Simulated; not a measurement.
We look at the energy of one form of RbZnH3 over another. The value is E(A) − E(B), in meV per atom.

A: RbZnH3 (cubic perovskite, Pm-3m), 5 atoms in the cell; this is a structure built by hand that this text hasn't matched to a measured one, k-point mesh 10×10×10 on the run's own vectors.
```yaml
crystal:
  lattice:
    - [3.97033, 0.00000, 0.00000]
    - [0.00000, 3.97033, 0.00000]
    - [0.00000, 0.00000, 3.97033]
  atoms:
    - { symbol: Rb, position: [0.00000, 0.00000, 0.00000] }
    - { symbol: Zn, position: [0.50000, 0.50000, 0.50000] }
    - { symbol: H, position: [0.50000, 0.50000, 0.00000] }
    - { symbol: H, position: [0.50000, 0.00000, 0.50000] }
    - { symbol: H, position: [0.00000, 0.50000, 0.50000] }
```

B: RbZnH3 (P4/mbm), 20 atoms in the cell; this is a structure built by hand that this text hasn't matched to a measured one, k-point mesh 6×6×5 on the run's own vectors.
```
CELL_PARAMETERS angstrom
      0.00000     0.00000     5.83537
      5.83476     0.00000     0.00000
      0.00000     8.11056     0.00000
ATOMIC_POSITIONS crystal
  Rb 0.00011 0.00002 0.25000
  Rb 0.99989 0.99998 0.75000
  Rb 0.50011 0.49998 0.75000
  Rb 0.49989 0.50002 0.25000
  Zn 0.00000 0.50000 0.50000
  Zn 0.50000 0.00000 0.50000
  Zn 0.50000 0.00000 0.00000
  Zn 0.00000 0.50000 0.00000
  H  0.29721 0.79731 0.99997
  H  0.70279 0.20269 0.00003
  H  0.79721 0.70269 0.00003
  H  0.20279 0.29731 0.99997
  H  0.20279 0.29731 0.50003
  H  0.79721 0.70269 0.49997
  H  0.70279 0.20269 0.49997
  H  0.29721 0.79731 0.50003
  H  0.50006 0.00001 0.25000
  H  0.49994 0.99999 0.75000
  H  0.00006 0.49999 0.75000
  H  0.99994 0.50001 0.25000
```

Computed with an electronic-structure code (plane waves, PAW), the program's default PAW set, cutoff 420 eV, 500 eV for r2SCAN. The structures are at rest with PBE; other levels are single points on them. Neutral cells; Fermi-Dirac smearing of at most 0.05 eV in the solids, energies taken to zero width. The lattices are those relaxed with PBE, so at other levels the solids can be strained, which adds to the spread. Larger cells are relaxed on a coarser mesh till forces fall under 0.03 eV/Å, which some starts already meet. A dispersion term (D3(BJ), or D4 for r2SCAN) was computed beside these levels and is taken off wherever the name lacks it. No zero-point or thermal terms. Cells are local rest points, mostly with their start's symmetry.

Levels: PBE, PBE+D3(BJ), LDA, PBEsol, RPBE, r2SCAN.

Which lies lower at each level?

RbZnH3 (P4/mbm) (B): PBE (32), PBE+D3(BJ) (18), PBEsol (12), RPBE (48), r2SCAN (31); too close to call: LDA (2) (values in meV/atom; within 4 meV/atom of zero counts as too close to call). The levels shown span 46 meV/atom, from LDA (2) to RPBE (48).

The program is a first-principles code.
